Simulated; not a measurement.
An input (r2SCAN, without spin-orbit coupling):

Input:
```yaml
crystal:
  lattice:
    - [0, 2.8327284511, 2.8327284511]
    - [2.8327284511, 0, 2.8327284511]
    - [2.8327284511, 2.8327284511, 0]
  atoms:
    - { symbol: Se, position: [0.75, 0.75, 0.75] }
    - { symbol: Zn, position: [0, 0, 0] }
basis: { ecutwfc: 500, ecutrho_ratio: 4, xc_grid: 4, fft_grid_basis: typed }
kpoints: { mp_grid: { grid: [23, 23, 23] } }
hamiltonian:
  xc: r2scan
  dispersion: none
  pseudopotentials: { kind: paw }
total_charge: -0.090923
scf: { occupations: { method: fermi_dirac, width: 0.0259 }, convergence: { dr2_threshold: 0.0000000002 } }
relax: { f_tol: 0.005, max_steps: 30 }
output: { forces: true, stress: true }
checkpoint: { write: state.ck, write_every: 1000 }
```

Question: Which set-up lines will the program print for symmetry, k-points, plane waves at Γ and bands?

Answer: Space group F-43m (ITA 216) with 24 operations, k-points 364 of 12167, 1139 plane waves at Γ, 19 bands.

Charged cell with a jellium background: band edges are those of the host's band count, and energies are not comparable with the neutral cell. No symmetry-breaking start was tried, so stability is untested.
